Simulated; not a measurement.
The structure below was relaxed with PBEsol (PAW, no spin-orbit coupling), at P = 0.7 GPa.

Space group Pnnm (No. 58); a = 4.4605 Å, b = 5.2581 Å, c = 2.9859 Å, α = β = γ = 90.00°

```tsv
atom	site	symmetry	x	y	z
Fe	2d	..2/m	0.5000	0.0000	0.0000
B	4g	..m	0.3383	0.3736	0.0000
B	4g	..m	0.2495	0.6875	0.0000
```

**Question.** Write out a cell with all atoms.

**Answer.** 
```cif
data_B8Fe2
_chemical_formula_sum 'Fe2 B8'
_space_group_name_H-M_alt 'P 1'
_space_group_IT_number 1
_cell_length_a 4.46048
_cell_length_b 5.25809
_cell_length_c 2.98591
_cell_angle_alpha 90.000
_cell_angle_beta 90.000
_cell_angle_gamma 90.000
loop_
_space_group_symop_operation_xyz
  'x, y, z'
loop_
_atom_site_label
_atom_site_type_symbol
_atom_site_fract_x
_atom_site_fract_y
_atom_site_fract_z
_atom_site_occupancy
Fe1 Fe 0.50000 0.00000 0.00000 1
Fe2 Fe 0.00000 0.50000 0.50000 1
B1 B 0.16166 0.87357 0.50000 1
B2 B 0.83834 0.12643 0.50000 1
B3 B 0.66166 0.62643 0.00000 1
B4 B 0.33834 0.37357 0.00000 1
B5 B 0.74950 0.81245 0.50000 1
B6 B 0.25050 0.18755 0.50000 1
B7 B 0.24950 0.68755 0.00000 1
B8 B 0.75050 0.31245 0.00000 1
```
This is the conventional cell.

The k-mesh was thinned below the usual density for a cell of low symmetry. No symmetry-breaking start was tried, so stability is untested. No spin polarisation for FeB4.
